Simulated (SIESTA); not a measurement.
Input and output of a self-consistent single point for La₂O₃ (P1, 5 atoms in the cell) (SIESTA).

Method: SIESTA with GGA PBE, numerical atomic orbitals DZP, PseudoDojo PBE standard norm-conserving potentials (rewritten from UPF to PSML).

```
La2O3
1.0
    3.93078     0.00000     0.00000
   -1.96539     3.40415     0.00000
    0.00000     0.00000     6.11195
La O
2 3
Direct
  0.66753   0.33186   0.75409
  0.33317   0.66842   0.24581
  0.66576   0.32950   0.35425
  0.33646   0.67093   0.64442
  0.99708   0.99930   0.00143
```

Reference input (self-consistent single point, DFT, GGA PBE, numerical atomic orbitals DZP, PseudoDojo PBE standard norm-conserving potentials (rewritten from UPF to PSML)): XC.functional = GGA; XC.authors = PBE; potentials = PseudoDojo PBE standard; PAO.BasisSize = DZP; PAO.EnergyShift = 0.005 Ry; MeshCutoff = 400 Ry; kgrid.MonkhorstPack = 5 5 3; OccupationFunction = MP; OccupationMPOrder = 0; ElectronicTemperature = 0.02 eV; MaxSCFIterations = 150; SCF.Mixer.Method = Pulay. This run's input differs from it in these lines:

```diff
@@ -29,2 +29,3 @@
 PAO.EnergyShift              0.005 Ry
+PAO.SplitNorm                0.05
 MeshCutoff                   400 Ry
```

Log, with long lists cut:

```
        iscf     Eharris(eV)        E_KS(eV)     FreeEng(eV)     dDmax    Ef(eV) dHmax(eV)
   scf:    1    -3225.529559    -3257.450767    -3257.450767  1.651309 -7.706935 11.648963
   scf:    2    -3272.892737    -3267.578311    -3267.578311  0.725591 -8.318080  2.269627
   scf:    3    -3268.045514    -3267.998169    -3267.998169  0.131434 -6.362381  0.243671
   scf:    4    -3267.987278    -3268.004361    -3268.004361  0.099505 -6.416543  0.358690
   scf:    5    -3268.012242    -3268.012352    -3268.012352  0.018521 -6.445816  0.063590
   [... 3 lines left out ...]
   scf:    9    -3268.013192    -3268.013184    -3268.013184  0.001199 -6.463539  0.000197
   scf:   10    -3268.013184    -3268.013184    -3268.013184  0.000076 -6.463469  0.001043
   scf:   11    -3268.013184    -3268.013184    -3268.013184  0.000059 -6.463564  0.000015
   scf:   12    -3268.013184    -3268.013184    -3268.013184  0.000005 -6.463568  0.000009
SCF Convergence by DM+H criterion
max |DM_out - DM_in|         :     0.0000048552
max |H_out - H_in|      (eV) :     0.0000088279
SCF cycle converged after 12 iterations

Using DM_out to compute the final energy and forces

siesta: E_KS(eV) =            -3268.0132

siesta: E_KS - E_eggbox =     -3268.0132

siesta: Atomic forces (eV/Ang):
     1   -0.033963    0.152175    0.373136
     2    0.071957   -0.151135   -0.412582
     3   -0.080879    0.205945    0.069085
     4   -0.010535   -0.217767    0.053269
     5    0.052828    0.011467   -0.085175
   Tot   -0.000593    0.000685   -0.002267
   Max    0.412582
   Res    0.178150    sqrt( Sum f_i^2 / 3N )
   Max    0.412582    constrained

Stress tensor Voigt[x,y,z,yz,xz,xy] (kbar):      -84.85     -100.52      -68.17       -3.69        1.25       -2.12
   [... lines left out ...]
siesta: FreeEng =     -3268.013184
siesta: Cell volume =         81.783908 Ang**3
siesta:          84.51320482         79.30112907  kBar
   [... lines left out ...]
   5  6.677   1.589   0.167   2.195   2.097   2.194  -0.564  -0.450  -0.563
              0.003   0.004   0.001   0.004   0.003

mulliken: Qtot =       40.000

Mulliken Atomic Populations:
Atom #   charge [q] valence [e]  Species
     1     0.936949   10.063051  La
     2     0.931534   10.068466  La
     3    -0.595128    6.595128  O
     4    -0.596003    6.596003  O
     5    -0.677351    6.677351  O
 Total     0.000000
```

The run converged in 12 iterations. Against the reference run the free energy goes up by 62.0 meV/atom, the pressure goes from 7.20 to 8.45 GPa, the largest force goes from 0.356 to 0.445 eV/Å and the gap on the mesh goes from 3.864 to 3.775 eV.

The starting cell comes from a database of computed structures (which also holds hypothetical and non-ambient phases and stackings), without a prior relaxation at this level. Its atoms were displaced at random from the sites of space group no. 164. Values carry the incompleteness of an atom-centred basis. With a pressure of about 8 GPa the cell is away from its equilibrium volume at this level.

Cost on one core of a shared machine: roughly 50 s.
